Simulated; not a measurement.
The reference is C in the diamond structure (space group Fd-3m, No. 227; a = 3.554 Å). Axes: x, y, z lie along the cube axes.

Calculations: PBEsol (plane waves to 420 eV, PAW, scalar-relativistic without spin-orbit coupling).

Before the change:

Pressure: 0.00 GPa
Volume per atom: 5.61 Å³
Band gap: 4.03 eV

Modification: compressive biaxial strain of 1.20 % in the plane normal to [001], as in epitaxy on a mismatched substrate; the out-of-plane cell vector and the atoms relax.

### Question
What happens to the pressure, volume per atom and band gap?

### Answer
The pressure (mean of the normal stresses, compression positive) goes from zero to 9.82 GPa; the volume per atom decreases by 0.12 Å³ (5.61 Å³ → 5.49 Å³); the band gap decreases by 0.156 eV to 3.88 eV.

Stability against distortions was not tested.

The program is a quantum-chemistry and plane-wave code.
